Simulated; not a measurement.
(Ga,Zn)(P,S): Ga3ZnP3S

A 32-atom cell of (Ga,Zn)(P,S) started in the zinc blende structure, site fractions Ga 0.750, Zn 0.250, P 0.750, S 0.250, short-range order -0.06 among the nearest mixed sites of the first mixed sublattice (0 is random, a negative value favours unlike neighbours), space group P1 at the end.

The mixing enthalpy is taken against the end members in the zinc blende type, relaxed in the same cell and mesh.

These are PBE (plane waves to 420 eV, PAW) values and carry that method's errors. Scalar-relativistic, without spin–orbit coupling; PBE gaps are too small against experiment. Its k-point mesh 3×3×3, Fermi–Dirac width 0.01 eV.

```
Quantity                                                                                          Result
----------------------------------------------------------  --------------------------------------------
volume per atom                                                                                 20.93 Å³
Ga–P bonds (within 1.22 times the sum of covalent radii)    2.366 Å on average, from 2.301 to 2.416 (35)
P–Zn bonds (within 1.22 times the sum of covalent radii)    2.349 Å on average, from 2.310 to 2.404 (13)
Ga–S bonds (within 1.22 times the sum of covalent radii)    2.448 Å on average, from 2.391 to 2.547 (13)
S–Zn bonds (within 1.22 times the sum of covalent radii)     2.568 Å on average, from 2.555 to 2.581 (3)
mixing enthalpy per site of the first mixed sublattice                                           153 meV
departure of the mean lattice parameter from Vegard's line                                        +0.4 %
PBE gap over the mesh and listed points off it                                                   0.90 eV
```

```yaml
crystal:
  lattice:
    - [-5.50906, 5.50985, 5.51512]
    - [5.50120, -5.50965, 5.50707]
    - [5.51902, 5.51962, -5.51493]
  atoms:
    - { symbol: Zn, position: [0.99884, 0.26105, 0.74708] }
    - { symbol: Ga, position: [0.00542, 0.49153, 0.50123] }
    - { symbol: Ga, position: [0.99903, 0.75511, 0.25157] }
    - { symbol: Ga, position: [0.25377, 0.00762, 0.75170] }
    - { symbol: Ga, position: [0.99124, 0.99930, 0.00787] }
    - { symbol: Ga, position: [0.25012, 0.25414, 0.50383] }
    - { symbol: Ga, position: [0.26429, 0.50693, 0.25113] }
    - { symbol: Zn, position: [0.51839, 0.75494, 0.75661] }
    - { symbol: Ga, position: [0.25294, 0.75253, 0.01342] }
    - { symbol: Ga, position: [0.50336, 0.00399, 0.49926] }
    - { symbol: Ga, position: [0.48529, 0.23539, 0.23626] }
    - { symbol: Ga, position: [0.74271, 0.49031, 0.75912] }
    - { symbol: Ga, position: [0.49862, 0.49854, 0.00013] }
    - { symbol: Ga, position: [0.74132, 0.75004, 0.48882] }
    - { symbol: Zn, position: [0.75436, 0.00163, 0.24584] }
    - { symbol: Zn, position: [0.73969, 0.23677, 0.98529] }
    - { symbol: P, position: [0.24837, 0.49846, 0.99699] }
    - { symbol: S, position: [0.24507, 0.75174, 0.75085] }
    - { symbol: P, position: [0.24925, 0.99906, 0.49939] }
    - { symbol: P, position: [0.50101, 0.25080, 0.00162] }
    - { symbol: P, position: [0.24916, 0.25235, 0.25145] }
    - { symbol: P, position: [0.49725, 0.50056, 0.75045] }
    - { symbol: P, position: [0.50087, 0.75395, 0.50459] }
    - { symbol: P, position: [0.74958, 0.00356, 0.00132] }
    - { symbol: P, position: [0.50535, 0.00167, 0.25033] }
    - { symbol: P, position: [0.75089, 0.24698, 0.74759] }
    - { symbol: S, position: [0.75154, 0.50004, 0.49892] }
    - { symbol: P, position: [0.99788, 0.74705, 0.99724] }
    - { symbol: P, position: [0.75048, 0.74888, 0.24759] }
    - { symbol: S, position: [0.99737, 0.99302, 0.74810] }
    - { symbol: P, position: [0.99967, 0.24611, 0.49828] }
    - { symbol: S, position: [0.00686, 0.50596, 0.25614] }
```
